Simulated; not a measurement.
Data:

```
CaSnS3
1.0
    3.32777     1.92129     6.31982
   -3.32777     1.92129     6.31982
    0.00000    -3.84258     6.31982
Ca Sn S
2 2 6
Direct
  0.35647   0.35647   0.35647
  0.64353   0.64353   0.64353
  0.15765   0.15765   0.15765
  0.84235   0.84235   0.84235
  0.21459   0.55919   0.96100
  0.78541   0.44081   0.03900
  0.96100   0.21459   0.55919
  0.03900   0.78541   0.44081
  0.55919   0.96100   0.21459
  0.44081   0.03900   0.78541
```

No spin polarisation.

Level of theory: PBEsol (plane waves to 420 eV, PAW, scalar-relativistic without spin-orbit coupling). Settings: 6×6×6 k-points, 0.05 eV Fermi–Dirac smearing.

Task: Predict the band gap, stress and width of the top valence band.

Result: Band gap: 1.64 eV
Stress (xx, yy, zz, yz, xz, xy; compression positive): (-1.10, -1.10, -2.32, 0.00, 0.00, 0.00) GPa
Width of the top valence band: 0.23 eV

The cells carry an imposed strain or load. No phonon test of stability was made. The cell was made from CaSnS$_{3}$ (space group R-3, No. 148; a cell from a computed database, its experimental status unchecked) by this change: uniaxial strain ε_zz = +2.99 %.

The program is a quantum-chemistry and plane-wave code.
